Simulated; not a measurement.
TlBr (Pm-3m), r2SCAN+D4 with spin-orbit coupling, rigid bands: N_v = 2.21e19 cm⁻³ at 300 K and a hole conductivity mass of 0.458 mₑ.

For 1e17 holes per cm³ at 300 K, place the Fermi level, estimate the Seebeck coefficient of a parabolic band with constant τ, and give mobility and conductivity for τ = 10 fs.

The level lies k_BT ln(N_v/p) = 0.140 eV above the valence-band maximum. S ≈ +(k_B/e)[ln(N_v/p) + 5/2] = 681 μV/K, against 674 μV/K from the full bands (mean over directions). μ = eτ/m = 38.4 cm²/(V·s) and σ = peμ = 0.615 S/cm. τ is assumed, not computed.

Band transport and this doping are assumed; polarons and phonon drag are left out. Geometry: cell and atoms relaxed with r2SCAN+D4.
